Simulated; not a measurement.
# ZrS2: Zr → Ti

The parent structure is ZrS$_{2}$ in the CdI2 type structure (space group P-3m1, No. 164; a = 3.578 Å, c = 5.540 Å; layered, stacked along the Cartesian z axis).

Perturbation: Ti takes the place of Zr on all its sites, then cell and atoms are relaxed.

Method: DFT with PBEsol-D3(BJ), PAW potentials and a 420 eV plane-wave cutoff, no spin-orbit coupling. Γ-centred 16×16×9 mesh, Fermi–Dirac width 0.05 eV, for the changed cell.

```json
[
 {"quantity": "volume per atom", "base": "20.47 Å³", "changed": "16.77 Å³", "shift": "-3.705 Å³"},
 {"quantity": "density", "base": "4.20 g/cm³", "changed": "3.70 g/cm³", "shift": "-0.50 g/cm³"},
 {"quantity": "lattice parameter a", "base": "357.8 pm", "changed": "329.8 pm", "shift": "-28.0 pm"},
 {"quantity": "c/a ratio", "base": "1.548", "changed": "1.619", "shift": "+0.071"},
 {"quantity": "shortest interatomic distance", "base": "253.4 pm", "changed": "238.4 pm", "shift": "-14.91 pm"},
 {"quantity": "band gap", "base": "0.29 eV", "changed": "zero", "shift": "–"}
]
```

Cost of the whole job for the changed cell (relaxation, final SCF and bands): around 110 core-seconds (rough).

Whether these cells are dynamically stable was not tested. The final runs are not spin-polarised. The zero or small gap of TiS2 and ZrS2 can change with the level of theory.
